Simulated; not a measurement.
**PBE against r2SCAN: BeS, uniaxial strain ε_yy = −5.85 %**

Take BeS in the zinc blende structure (space group F-43m, No. 216; a = 4.876 Å) as the base. Axes: x, y, z lie along the cube axes.

(Cell as relaxed with PBE.)

Levels (PAW, earlier PAW set): PBE (420 eV, without spin-orbit coupling); r2SCAN (500 eV, no SOC).

Each level relaxes its own structure.

| base | PBE | r2SCAN |
|---|---|---|
| volume per atom | 14.49 Å³ | 14.42 Å³ |
| lattice parameter a | 4.876 Å | 4.868 Å |
| band gap | 3.15 eV | 3.59 eV |

It is then changed as follows: the cell is compressed by 5.85 % along y with no lateral relaxation; the atoms relax in the strained cell.

```tsv
quantity	PBE	r2SCAN
stress (xx, yy, zz, yz, xz, xy; compression positive)	(4.43, 9.79, 4.43, 0.00, 0.00, 0.00) GPa	___
valence-band top at Γ (three highest levels, from the VBM)	0.00, -0.30, -0.30 eV	___
smallest direct gap	5.41 eV	___
hole mass	0.35 mₑ along y, 0.50 mₑ across (at Γ)	___
```

### Question
What does r2SCAN give?

### Answer

- stress (xx, yy, zz, yz, xz, xy; compression positive), r2SCAN: (4.65, 10.26, 4.65, 0.00, 0.00, 0.00) GPa
- valence-band top at Γ (three highest levels, from the VBM), r2SCAN: 0.00, -0.31, -0.31 eV
- smallest direct gap, r2SCAN: 5.97 eV
- hole mass, r2SCAN: 0.36 mₑ along y, 0.50 mₑ across (at Γ)

PBE's smallest direct gap lies 0.56 eV below r2SCAN's. Neither level is exact; r2SCAN is the comparison here, not a measurement.

Effective masses come from finite differences of ±0.01 Å⁻¹. No phonon test of stability was made.
